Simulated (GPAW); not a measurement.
Converging the plane-wave cutoff: Hf (P-3m1, 2 atoms in the cell)

```xyz
2
Lattice="1.6030 -2.7764 0.0000 1.6030 2.7764 0.0000 0.0000 0.0000 5.0752" Properties=species:S:1:pos:R:3 pbc="T T T"
Hf     1.6030     0.9255     1.3188
Hf     1.6030    -0.9255     3.8064
```

Computed with PBE, GPAW PAW datasets PBE (gpaw-data 1.0.1) (plane waves; GPAW 25.7.0).

Base settings: mode = pw; ecut = 550 eV; xc = PBE; kpts = 4 4 3; mesh shift (steps) = 0 0 0; occupations.name = fermi-dirac; occupations.width = 0.1 eV; nbands = -8; convergence.forces = 0.001 eV/Å; symmetry.symmorphic = false.

The second cell is the first with its lattice scaled by 0.98.

The mesh stays at the base's, so the ladder's end is converged at best in this setting alone.

Only quantities that move along the ladder and can be compared are tabulated.

The count of work is k-points × plane waves × bands × iterations; it is no time. 

The starting cell has typed, rounded lattice constants, without a prior relaxation at this level. Its lattice was rescaled by up to half a per cent. One atom was moved a little off its site on purpose. Without a gap this mesh is coarse (it stands for a supercell whose shortest vector is 13 Å).

| ecut | free energy less the last step's (meV/atom) | energy of the compressed cell less the first (meV/atom) | pressure (GPa) | count of work / last |
|---|---|---|---|---|
| 190 eV | 570.34 | 39.14 | -4.83 | 0.052 |
| 220 eV | 384.88 | 30.63 | -6.06 | 0.054 |
| 250 eV | 212.21 | 41.81 | -4.83 | 0.076 |
| 275 eV | 120.02 | 36.37 | -3.23 | 0.10 |
| 300 eV | 61.56 | 35.56 | -1.77 | 0.13 |
| 330 eV | 25.34 | 35.96 | -0.52 | 0.12 |
| 385 eV | 4.62 | 35.58 | 0.35 | 0.15 |
| 440 eV | 1.08 | 35.49 | 0.57 | 0.21 |
| 495 eV | 0.37 | 35.51 | 0.59 | 0.22 |
| 550 eV | 0.19 | 35.51 | 0.61 | 0.27 |
| 605 eV | 0.10 | 35.53 | 0.61 | 0.31 |
| 660 eV | 0.08 | 35.51 | 0.61 | 0.36 |
| 740 eV | 0.06 | 35.51 | 0.61 | 0.42 |
| 825 eV | 0.03 | 35.52 | 0.61 | 0.49 |
| 960 eV | 0.01 | 35.50 | 0.61 | 0.62 |
| 1100 eV | 0.01 | 35.50 | 0.61 | 0.76 |
| 1320 eV | 0.00 | 35.50 | 0.61 | 1.0 |

Coarsest ecut that holds the free energy within 2 meV/atom of the last step, with all finer ones: 440 eV, at 0.21 of the last step's count of work; the step before is off by 4.6 meV/atom.

Coarsest ecut that holds the energy of the compressed cell less the first within 2 meV/atom of the last step, with all finer ones: 275 eV, at 0.10 of the last step's count of work; the step before is off by 6.3 meV/atom.

Coarsest ecut that holds the pressure within 0.1 GPa of the last step, with all finer ones: 440 eV, at 0.21 of the last step's count of work; the step before is off by 0.26 GPa.

The energy difference between the two cells stays within 1 meV/atom of the last step's from 275 eV on, the total only from 495 eV on: much of the error is common to both cells and cancels.

At the lowest cutoff the pressure lies 5.4 GPa under the last step's, the usual sign of Pulay stress in an incomplete plane-wave basis.
